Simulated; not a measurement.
```xyz
192
Lattice="30.110 0.000 0.000 15.055 21.686 -1.565 0.000 0.000 3.130" Properties=species:S:1:pos:R:3 pbc="T T T"
Al    -0.001     0.005     0.199
N     30.709     1.807     0.207
Al     2.511     1.812     0.303
N      3.108     0.011     0.311
Al    30.112     2.705     1.762
N     30.712     4.506     1.725
Al    32.623     4.513     1.846
N      3.110     2.712     1.878
Al     5.020     0.002     0.434
N      5.619     1.802     0.447
Al     7.532     1.802     0.541
N      8.127     0.000     0.556
Al     5.023     2.703     2.002
N      5.623     4.500     2.038
Al     7.535     4.503     2.143
N      8.130     2.700     2.116
Al     5.027     5.403     0.462
N      5.630     7.193     0.542
Al     7.540     7.203     0.674
N      8.137     5.401     0.595
Al    35.143     8.107     2.096
N     35.745     9.876     2.292
Al     7.535     9.903     2.434
N      8.147     8.109     2.268
Al    10.038     0.001     0.603
N     10.637     1.804     0.607
Al    12.548     1.806     0.605
N     13.142     0.003     0.610
Al    10.041     2.703     2.171
N     10.641     4.504     2.227
Al    12.550     4.507     2.217
N     13.146     2.704     2.170
Al    10.047     5.406     0.666
N     10.645     7.207     0.784
Al    12.552     7.212     0.764
N     13.147     5.409     0.656
Al    10.054     8.115     2.360
N     10.641     9.920     2.558
Al    12.553     9.928     2.528
N     13.145     8.124     2.340
Al    10.042    10.838     1.011
N     10.635    12.639    -1.826
Al    12.552    12.650    -1.864
N     13.151    10.849     0.981
Al    10.035    13.561    -0.234
N     40.744    15.363    -0.042
Al    12.547    15.371    -0.068
N     13.151    13.570    -0.271
Al    15.054     0.005     0.558
N     15.654     1.807     0.550
Al    17.566     1.812     0.454
N     18.163     0.011     0.446
Al    15.057     2.705     2.125
N     15.657     4.506     2.161
Al    17.568     4.513     2.041
N     18.165     2.712     2.008
Al    15.058     5.405     0.612
N     15.656     7.206     0.707
Al    17.565     7.216     0.538
N     18.168     5.417     0.465
Al    15.055     8.112     2.300
N     15.660     9.907     2.493
Al    17.560     9.913     2.267
N     18.172     8.129     2.093
Al    15.065    10.842     0.976
N     15.658    12.635    -1.758
Al    17.569    12.635    -1.699
N     18.176    10.893     0.692
Al    15.065    13.572    -0.181
N     15.636    15.378     0.035
Al    17.548    15.406     0.167
N     18.185    13.644    -0.005
Al    15.042    16.289    -1.527
N     15.643    18.089    -1.413
Al    17.556    18.105    -1.303
N     18.160    16.315    -1.358
Al    15.048    18.992     0.151
N     15.650    20.793     0.204
Al    17.563    20.800     0.298
N     18.160    19.002     0.283
Al    20.075     0.002     0.323
N     20.674     1.802     0.309
Al    22.587     1.802     0.216
N     23.182     0.000     0.201
Al    20.078     2.703     1.885
N     20.678     4.500     1.849
Al    22.590     4.503     1.744
N     23.185     2.700     1.771
Al    20.082     5.403     0.294
N     20.685     7.193     0.214
Al    22.595     7.203     0.083
N     23.192     5.401     0.161
Al    20.088     8.107     1.791
N     20.690     9.876     1.594
Al    22.590     9.903     1.453
N     23.202     8.109     1.619
Al    20.101    10.856     0.035
N     20.676    12.584    -0.797
Al    22.585    12.634    -0.583
N     23.182    10.846    -0.159
Al    20.050    13.607     0.624
N     20.684    15.379     0.547
Al    22.595    15.369     0.738
N     23.176    13.571     0.968
Al    20.064    16.290    -1.064
N     20.674    18.084    -1.092
Al    22.587    18.081    -0.956
N     23.185    16.282    -0.831
Al    20.072    18.988     0.451
N     20.673    20.788     0.447
Al    22.585    20.786     0.550
N     23.181    18.985     0.611
Al    25.093     0.001     0.153
N     25.692     1.804     0.149
Al    27.603     1.806     0.151
N     28.197     0.003     0.146
Al    25.096     2.703     1.715
N     25.696     4.504     1.660
Al    27.605     4.507     1.670
N     28.201     2.704     1.717
Al    25.102     5.406     0.090
N     25.700     7.207    -0.028
Al    27.607     7.212    -0.008
N     28.202     5.409     0.100
Al    25.108     8.115     1.527
N     25.696     9.920     1.329
Al    27.608     9.928     1.359
N     28.200     8.124     1.546
Al    25.097    10.838    -0.255
N     25.690    12.639    -0.548
Al    27.607    12.650    -0.510
N     28.206    10.849    -0.225
Al    25.089    13.561     0.990
N     25.689    15.363     0.798
Al    27.602    15.371     0.825
N     28.206    13.570     1.028
Al    25.095    16.276    -0.787
N     25.687    18.081    -0.897
Al    27.597    18.086    -0.881
N     28.189    16.284    -0.760
Al    25.091    18.984     0.657
N     25.688    20.788     0.609
Al    27.599    20.791     0.616
N     28.193    18.988     0.673
Al    30.113     5.405     0.144
N     30.711     7.206     0.049
Al    32.620     7.216     0.218
N     33.223     5.417     0.291
Al    30.110     8.112     1.587
N     30.715     9.907     1.394
Al    32.615     9.913     1.619
N     33.227     8.129     1.793
Al    30.120    10.842    -0.219
N     30.713    12.635    -0.615
Al    32.624    12.635    -0.675
N     33.231    10.893     0.065
Al    30.120    13.572     0.937
N     30.691    15.378     0.721
Al    32.603    15.406     0.589
N     33.240    13.644     0.761
Al    30.097    16.289    -0.847
N     30.698    18.089    -0.961
Al    32.611    18.105    -1.071
N     33.215    16.315    -1.016
Al    30.103    18.992     0.606
N     30.705    20.793     0.553
Al    32.618    20.800     0.459
N     33.215    19.002     0.473
Al    35.156    10.856     0.722
N     35.731    12.584    -1.577
Al    37.640    12.634    -1.791
N      8.127    10.846     0.915
Al    35.105    13.607     0.132
N     35.738    15.379     0.209
Al    37.650    15.369     0.019
N     38.231    13.571    -0.212
Al    35.119    16.290    -1.310
N     35.729    18.084    -1.282
Al    37.642    18.081    -1.418
N     38.240    16.282    -1.543
Al    35.127    18.988     0.306
N     35.728    20.788     0.309
Al    37.640    20.786     0.206
N     38.236    18.985     0.146
Al    40.150    16.276    -1.587
N     40.742    18.081    -1.477
Al    12.542    18.086    -1.493
N     13.134    16.284    -1.614
Al    40.146    18.984     0.100
N     40.743    20.788     0.147
Al    42.654    20.791     0.141
N     43.248    18.988     0.084
```

Relaxed with PBE.

Q: Which line defects does this cell hold, and where do they run?

A: AlN (wurtzite), 1/3<11-20> screw dipole: two lines along the third cell vector, Burgers vector (0.00, 0.00, 3.13) Å and its opposite, glide plane prismatic, near (x, y) = (19, 12) Å and (34, 12) Å.
